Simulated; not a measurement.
Start of a relaxation of zinc blende InP, (110) cell, strained to AlSb (held in plane at the lattice of AlSb) (the substrate's cell is 0.1 % off cubic on its mesh, so the two in-plane strains differ):

```
CELL_PARAMETERS angstrom
      4.40354     0.00000     0.00000
      0.00000     6.21988     0.00000
      0.00000     0.00000     4.07911
ATOMIC_POSITIONS crystal
  In 0.00000 0.00000 0.00000
  P  0.50000 0.25000 0.00000
  In 0.50000 0.50000 0.50000
  P  0.00000 0.75000 0.50000
```

These are PBE (plane waves to 420 eV, PAW) values and carry that method's errors. Spin–orbit coupling is left out. Its k-point mesh 7×5×8, Fermi–Dirac width 0.01 eV.

Held fixed: cell quantities a, b, angles; free forces relaxed under 0.01 eV/Å.

### Question
What does it relax into, and how much energy is released?

### Answer
The energy falls by 0.026 eV, and the end has space group Imm2, which the start had and the run cannot lower.

```
CELL_PARAMETERS angstrom
      4.40354     0.00000     0.00000
      0.00000     6.21988     0.00000
      0.00000     0.00000     4.11347
ATOMIC_POSITIONS crystal
  In 0.00000 0.00429 0.00000
  P  0.50000 0.24571 0.00000
  In 0.50000 0.50429 0.50000
  P  0.00000 0.74571 0.50000
```
